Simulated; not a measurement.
## Response to strain in Fe3Ge

Base system: Fe₃Ge (space group P6_3/mmc, No. 194; a = 5.056 Å, c = 4.141 Å; ferromagnetic). Axes: x lies along a and z along c of the hexagonal cell.

Strains are applied to the cell and any free atomic positions relax; under biaxial strain the out-of-plane vector relaxes too.

Calculations: unnamed code, PBEsol, PAW, cutoff 420 eV, no spin-orbit coupling.

Notes on the quantities. energy relative to the base: free energy F; pressure: mean of the normal stresses, compression positive.

| change | energy relative to the base | volume per atom | space group | pressure |
|---|---|---|---|---|
| base | 0 meV/atom | 11.46 Å³ | P6_3/mmc (No. 194) | 0.0 GPa |
| biaxial strain −0.38 %, plane normal [001], relaxed out of plane | +0.4 meV/atom | 11.40 Å³ | P6_3/mmc (No. 194) | 1.1 GPa |
| biaxial strain +4.71 %, plane normal [001], relaxed out of plane | +53 meV/atom | 12.17 Å³ | P6_3/mmc (No. 194) | -9.0 GPa |
| isotropic strain −1.25 % | +10 meV/atom | 11.03 Å³ | P6_3/mmc (No. 194) | 7.9 GPa |
| tensor shear ε_xz = −0.89 % | +0.7 meV/atom | 11.46 Å³ | C2/c (No. 15) | 0.0 GPa |

Other magnetic orders, which the real material may have, were not ruled out. Without a gap, meshes like the base's 11×11×11 leave anisotropic stresses uncertain by several tenths of a GPa, and small strain energies with them. No phonon test of stability was made.
